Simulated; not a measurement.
Surface energy of the (310) surface of fcc Cu in its 1x1 cell, outermost plane spacing 0.57 Å in the ideal cut, worked from total energies, which count from the potentials' own zero.

Computed with r2SCAN, at the PBE geometry (plane waves to 500 eV, PAW).

Slab: 19 atoms, 10.3 Å thick at the start (thin: gaps and levels are the slab's own); k 10x7x1, smearing 0.1 eV, dipole-corrected; single point; on the structure that PBE left under its start's symmetry; no spin, no spin-orbit, no U.

| quantity | value |
|---|---|
| slab, Cu19 | -125988.4121 eV |
| bulk cell, Cu, on the slab's in-plane mesh | -6631.2261 eV |
| area of one face | 20.835 Å² |

Problem. What surface energy follows, as the mean over the slab's two faces?

Solution. the slab holds N = 19 bulk cells, so E(slab) − N·E(bulk) = 4.884 eV. Divided by 2A = 41.67 Å² this is 117.2 meV/Å², and with 1 eV/Å² = 16.02 J/m², γ = 1.88 J/m².
